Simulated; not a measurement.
Run on ZnSe (F-43m, 2 atoms in the cell): relaxation of cell and atoms.

Method of the run: LDA (PW92), default PAW files made with PBE (plane waves).

The change in words: atoms on their sites; basis.ecutwfc: 30.9 Ry → 15.4 Ry; relax: default → cell and atoms. Reference geometry:
```
CELL_PARAMETERS angstrom
      0.00000     2.82083     2.82083
      2.82083     0.00000     2.82083
      2.82083     2.82083     0.00000
ATOMIC_POSITIONS crystal
  Zn 0.00512 0.00512 0.00512
  Se 0.25000 0.25000 0.25000
```

Reference input (self-consistent single point, DFT, LDA (PW92), plane waves, default PAW files made with PBE): basis.ecutwfc = 30.9 Ry; kpoints.mp_grid.grid = 8 8 8; hamiltonian.xc = lda; hamiltonian.pseudopotentials = {kind: paw} (the program's default PAW files); scf.occupations.method = fermi_dirac; scf.occupations.width = 0.0007 Ry. This run's input differs from it in these lines:

Input:
```diff
@@ -6,6 +6,6 @@
   atoms:
-    - { symbol: Zn, position_ang: [0.02886832, 0.02886832, 0.02886832] }
+    - { symbol: Zn, position_ang: [0.00000000, 0.00000000, 0.00000000] }
     - { symbol: Se, position_ang: [1.41041250, 1.41041250, 1.41041250] }
 basis:
-  ecutwfc: 30.9 Ry
+  ecutwfc: 15.4 Ry
 kpoints:
@@ -17,2 +17,4 @@
   occupations: { method: fermi_dirac, width: 0.0007 Ry }
+relax:
+  cell: {}
 output:
```

Log, with long lists cut:

```
   [... SCF lines of the steps left out ...]
relax step   1: F+E_penalty+E_count = -8624.05422413 eV  Δ(F+E_penalty+E_count) = +0.000e0 eV  max|allowed force component| = 1.596e-16 eV/Å  Δτ_max = 0.0000 Å  P = -2.396 GPa  Ω = 44.891 Å³  (8 SCF iters, dr2 threshold 1.00e-7 eV, accepted)
relax step   2: F+E_penalty+E_count = -8624.91870600 eV  Δ(F+E_penalty+E_count) = -8.645e-1 eV  max|allowed force component| = 5.320e-17 eV/Å  Δτ_max = 0.0000 Å  P = +10.795 GPa  Ω = 43.666 Å³  energy of the carried Pulay correction = +8.963e-1 eV  [...]
   [... lines left out ...]
relax step 120: F+E_penalty+E_count = -8624.01482331 eV  Δ(F+E_penalty+E_count) = +7.755e-3 eV  max|allowed force component| = 6.939e-17 eV/Å  Δτ_max = 0.0000 Å  P = -0.002 GPa  Ω = 43.259 Å³  energy of the carried Pulay correction = -7.758e-3 eV  [...]
relax step 121: F+E_penalty+E_count = -8624.05114218 eV  Δ(F+E_penalty+E_count) = -3.632e-2 eV  max|allowed force component| = 8.616e-17 eV/Å  Δτ_max = 0.0000 Å  P = -0.203 GPa  Ω = 43.259 Å³  stress off target by 2.03e-1 GPa  SCF on the basis [...]
basis re-selected at this cell: Δ(F+E_penalty+E_count) = -3.632e-2 eV, ΔP = -0.202 GPa vs the last step
   [... lines left out ...]
Free energy (F): -8624.051142 eV
Fermi energy:    7.567937 eV
Error: variable-cell relaxation did not converge after 121 `relax_step` rows, as none of its last 56 fresh-basis SCF(s) at a relaxed cell met both thresholds with a finite energy. The last misses `relax.cell.stress_tol`: largest allowed force component 8.62e-17 eV/Å (`relax.f_tol` 1.00e-2 eV/Å), stress off the target on the free part of the cell 2.03e-1 GPa (`relax.cell.stress_tol` 5.00e-2 GPa), F+E_penalty+E_count -8624.05114218 eV. The closest is row 33, whose structure comes with this error. Larger ratio of force or stress to its threshold at each such SCF whose figures are numbers: 46.162, 29.743, 29.519, 26.727, 14.751, 17.275, 15.848, 19.924, 18.157, 14.386, 4.329, 1.329, [...]
   [... lines left out ...]
to start a new deck from the relaxed geometry:
  cell:  # Å, volume = 43.2273 Å³
    - [8.243967714168486e-32, 2.785539149858673, 2.785539149858673]
    - [2.785539149858673, -8.37640705075513e-32, 2.785539149858673]
    - [2.785539149858673, 2.785539149858673, 5.7504741175509305e-33]
  atoms:
    - { symbol: Zn, position: [2.456776977144418e-32, -3.1918756002269996e-32, -1.3825771316491283e-32] }
    - { symbol: Se, position: [0.25000000000000006, 0.25000000000000006, 0.25000000000000006] }
```

The relaxation ended unconverged. 

The starting cell has typed, rounded lattice constants, without a prior relaxation at this level. Its lattice was rescaled by up to half a per cent. The cutoff lies below the one recommended for these files.

Cost on one core of a shared machine: roughly 90 s.
